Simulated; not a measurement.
A self-consistent single point of CaMg₆Sn (Amm2, 8 atoms in the cell) with the unnamed code.

Method: PBEsol with spin-orbit coupling, PAW files made with PBE (plane waves; the unnamed code).

```yaml
crystal:
  lattice:
    - [5.20736, 0.00000, 0.00000]
    - [0.00000, 3.20324, 5.92079]
    - [0.00000, -3.20324, 5.92079]
  atoms:
    - { symbol: Ca, position: [0.50000, 0.16945, 0.16945] }
    - { symbol: Mg, position: [0.50000, 0.66644, 0.16834] }
    - { symbol: Mg, position: [0.50000, 0.16834, 0.66644] }
    - { symbol: Mg, position: [0.00000, 0.82625, 0.33145] }
    - { symbol: Mg, position: [0.00000, 0.33145, 0.82625] }
    - { symbol: Mg, position: [0.00000, 0.33739, 0.33739] }
    - { symbol: Mg, position: [0.00000, 0.83538, 0.83538] }
    - { symbol: Sn, position: [0.50000, 0.66529, 0.66529] }
```

Reference input (self-consistent single point, DFT, PBEsol, plane waves, PAW files made with PBE): kpoints.mp_grid.grid = 4 3 3; hamiltonian.xc = pbesol; hamiltonian.pseudopotentials = {kind: paw} (the program's default PAW files); scf.occupations.method = fermi_dirac; scf.occupations.width = 0.1 eV. This run's input differs from it in these lines:

Unnamed-code input:
```diff
@@ -21,3 +21,6 @@
     paw: { folder: ./paw }
-    kind: paw
+    kind: paw_fr
+magnetization:
+  noncollinear: true
+  spin_orbit: true
 scf:
```

Log, with long lists cut:

```
SCF iter   1: F=—  HF=-19221.505128 eV  |F-HF|=—  |Δ(HF+E_count)|=         —  Δρ=3.85e-2  dr2=1.14e1  dr2_m=0.00e0 (ungated)  ethr=3.10e-3  |M|=0.00e0 ∫|m|=0.00e0 μB  |m|>n=0.0e0 m-floor=0.0e0 τ_xc=0.0e0  β_m=0.30  ⟨swp⟩=11.6  Hψ=7184  notcnv=0  defer=14
all-band conjugate gradients solve this SCF's bands
preconditioner: auto → Kerker (q_TF=auto, 2.366 Å⁻¹)
spin=Noncollinear: Kerker preconditioning applied to the charge; magnetization (m_x, m_y, m_z) channels mix plain (no charge-response kernel on spin).
   [... lines left out ...]
SCF iter   9: F=—  HF=-19219.193976 eV  |F-HF|=—  |Δ(HF+E_count)|=   1.96e-7  Δρ=4.68e-6  dr2=1.08e-7  dr2_m=0.00e0 (ungated)  ethr=1.19e-10  |M|=0.00e0 ∫|m|=0.00e0 μB  |m|>n=0.0e0 m-floor=0.0e0 τ_xc=0.0e0  β_m=0.95  ⟨swp⟩=10.8  Hψ=5546  notcnv=0
SCF iter  10: F=-19219.193976 eV  HF=-19219.193976 eV  |F-HF|=5.02e-9  |Δ(HF+E_count)|=   3.52e-8  Δρ=1.08e-6  dr2=7.02e-9  dr2_m=0.00e0 (ungated)  ethr=1.19e-10  |M|=0.00e0 ∫|m|=0.00e0 μB  |m|>n=0.0e0 m-floor=0.0e0 τ_xc=0.0e0  ⟨swp⟩=4.8  Hψ=4034  notcnv=0
SCF 1 converged in 10 iterations: F = -19219.193976 eV  dr2 = 7.02e-9
Magnetization: |M| = 0.0000 μB,  M = (+0.0000, +0.0000, +0.0000) μB
Absolute magnetization: 0.0000 μB (∫|m|)
  site 0: m = (+0.0000, +0.0000, +0.0000) μB, |m| = 0.0000 μB  (R = 1.32 Å)
  site 1: m = (+0.0000, +0.0000, +0.0000) μB, |m| = 0.0000 μB  (R = 1.32 Å)
  site 2: m = (+0.0000, +0.0000, +0.0000) μB, |m| = 0.0000 μB  (R = 1.32 Å)
  site 3: m = (+0.0000, +0.0000, +0.0000) μB, |m| = 0.0000 μB  (R = 1.31 Å)
  site 4: m = (+0.0000, +0.0000, +0.0000) μB, |m| = 0.0000 μB  (R = 1.31 Å)
  site 5: m = (+0.0000, +0.0000, +0.0000) μB, |m| = 0.0000 μB  (R = 1.32 Å)
  site 6: m = (+0.0000, +0.0000, +0.0000) μB, |m| = 0.0000 μB  (R = 1.32 Å)
  site 7: m = (+0.0000, +0.0000, +0.0000) μB, |m| = 0.0000 μB  (R = 1.32 Å)
Free energy (F): -19219.193976 eV
   [... lines left out ...]
Fermi energy:    6.378767 eV
   [... lines left out ...]
  atom   8  Sn     0.00000000    -0.00000000    -0.05044959
--- Stress (GPa, compression-positive) ---
       -0.947819       0.000000       0.000000
        0.000000      -1.182596      -0.000000
        0.000000      -0.000000      -0.934502
  P = ⅓ Tr σ = -1.0216 GPa (-10.216 kbar)
  The stress holds the Pulay correction. Without it, at fixed plane waves, as pw.x and ABINIT print it: P = -1.0281 GPa
```

The run converged in 10 iterations. Against the reference run the pressure moves little (-1.01 to -1.02 GPa) and the largest force stays at 0.157 eV/Å.

The starting cell comes from a database of computed structures (which also holds hypothetical and non-ambient phases and stackings), without a prior relaxation at this level. The unnamed code's pressure includes its estimate of the finite-basis (Pulay) stress.

Cost on one core of a shared machine: roughly 90 s.
